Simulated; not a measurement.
A computed series for Ta: response to strain

Base system: Ta in the bcc (W type) structure (space group Im-3m, No. 229; relaxed with 0.1 eV smearing).

```
Ta
1.0
   -1.65304     1.65304     1.65304
    1.65304    -1.65304     1.65304
    1.65304     1.65304    -1.65304
Ta
1
Direct
  0.00000   0.00000   0.00000
```

Strains are applied to the cell and any free atomic positions relax.

The values are results of an electronic-structure code, r2SCAN, PAW, cutoff 500 eV, without spin-orbit coupling, not measurements.

Candidates:
(a) isotropic strain +1.00 %
(b) isotropic strain +2.00 %
(c) isotropic strain +0.50 %

Notes on the quantities. energy relative to the base: free energy F.

Question: Order them by energy relative to the base, lowest first.

Answer: (c) isotropic strain +0.50 % (+2.5 meV/atom), (a) isotropic strain +1.00 % (+10 meV/atom), (b) isotropic strain +2.00 % (+39 meV/atom)

Stability against distortions was not tested. The final runs are not spin-polarised.
